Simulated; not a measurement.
The starting structures come from a database of crystals and need not be the phases stable at ambient conditions.

Consider the following.

```
CELL_PARAMETERS angstrom
      3.86607     0.00000     0.00000
      0.00000     3.86607     0.00000
      1.93304    -1.93304     2.73373
ATOMIC_POSITIONS crystal
  Mg 0.00000 0.00000 0.00000
  Se 0.50000 0.50000 0.00000
```

Space group of this cell: Fm-3m, rock salt. The cell is taken as given.

All values below come from r2SCAN (plane waves, PAW).

The current runs along the normal of the first two printed vectors; no spin-orbit coupling. Scaled by the factor s: all lengths (ions clamped). Meshes 12×12×12 and 8×8 across the current in all rows.

```
s     mean pressure (GPa)  band gap (eV)
----  -------------------  -------------
0.98                  4.8              ?
1.00                  0.2           2.48
1.02                 -3.4           2.38
```

Problem. Take the slope of the band gap against ln s from the two given rows, extrapolate to s = 0.98, and say what the run there gives.

Solution. Slope = (2.38 − 2.48) / ln 1.02 = -5.05 eV. The line gives 2.48 + (-5.05) × ln 0.98 = 2.58 eV. The run gives 2.59 eV, which agrees with the line within the rounding of the gaps: no curvature can be read from these rows.
